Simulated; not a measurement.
Consider a 16-atom cell of (Mg,Zn)S started in the zinc blende structure, site fractions Mg 0.500, Zn 0.500, short-range order -0.17 among the nearest mixed sites (0 is random, a negative value favours unlike neighbours), space group Ima2 at the end, an ordered arrangement that its symmetry holds. Its start:

```
CELL_PARAMETERS angstrom
      0.00000     5.57478     5.57478
      5.57471    -0.00012     5.57489
      5.57471     5.57489    -0.00012
ATOMIC_POSITIONS crystal
  Mg 0.99994 0.00058 0.99953
  Mg 0.99979 0.00021 0.50021
  Zn 0.00051 0.49949 0.99949
  Zn 0.00008 0.49875 0.50108
  Zn 0.50008 0.00108 0.99875
  Mg 0.49979 0.00021 0.50021
  Zn 0.50051 0.49949 0.99949
  Mg 0.49994 0.49953 0.50058
  S  0.13098 0.13092 0.11913
  S  0.12186 0.13450 0.62177
  S  0.12786 0.61623 0.12805
  S  0.11896 0.61913 0.63092
  S  0.61896 0.13092 0.11913
  S  0.62186 0.12177 0.63450
  S  0.62786 0.62805 0.11623
  S  0.63098 0.61913 0.63092
```

The mixing enthalpy is taken against the end members in the zinc blende type (which need not be the stable form of MgS), relaxed in the same cell and mesh.

All values below come from PBE (plane waves to 420 eV, PAW). Spin–orbit coupling is left out; PBE gaps are too small against experiment. Its k-point mesh 4×4×4, Fermi–Dirac width 0.01 eV.

Q: Predict the alloy's volume, bond lengths, mixing enthalpy and gap.

A: 
* **volume per atom**: 21.63 Å³
* **Mg–S bonds**: 2.446 Å on average, from 2.431 to 2.472 (16)
* **S–Zn bonds**: 2.381 Å on average, from 2.349 to 2.400 (16)
* **mixing enthalpy per site of the mixed sublattice**: 27 meV
* **departure of the mean lattice parameter from Vegard's line**: under 0.15 %, inside the noise of the relaxations
* **PBE gap over the mesh and listed points off it**: 2.44 eV
